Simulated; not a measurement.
Adsorption energy and surface dipole of O on the 1x1 (111) surface of fluorite (cut with top plane F), one in a 2x2 cell, started at the site 'top Ca', worked from the runs' numbers; total energies count from the potentials' own zero.

Host crystal: fluorite, with a band gap (PBE, scalar-relativistic without spin-orbit coupling).

Calculation: PBE (plane waves to 420 eV, PAW).

Set-up: 37 atoms, 8.0 Å thick at the start under the adsorbate (thin: gaps and levels are the slab's own); mesh 3x3x1; 0.01 eV smearing; dipole correction on; 16 atoms held, the rest relaxed; held to the start's symmetry, so lower structures may exist; spin-polarised, ending with about 2.0 μB a cell; orders that need a larger cell were not tried, no spin-orbit, no U, no dispersion correction. It is one chosen start, not shown to be the lowest state of the adsorbate.

| quantity | value |
|---|---|
| slab with the adsorbate | -41837.424 eV |
| clean slab, same cell and mesh | -41275.295 eV |
| reference, ½ O2(g) | -564.968 eV |
| area of the cell | 52.59 Å² |
| change of the step from the bottom to the top vacuum level | 0.263 eV |

Task: What is the adsorption energy against this reference?

Result: E(slab + adsorbate) − E(slab) − E(reference) = 2.84 eV, so in this state the adsorbate is less stable than in the reference, at a coverage of 1.90 a nm².

Task: What dipole does adsorption add to the slab along the outward normal (Helmholtz relation, ε₀ = 0.005526 e/(V·Å))?

Result: p = −ε₀·A·ΔV = -0.076 e·Å = -0.37 D; its negative end points to the vacuum, which raises the vacuum level.
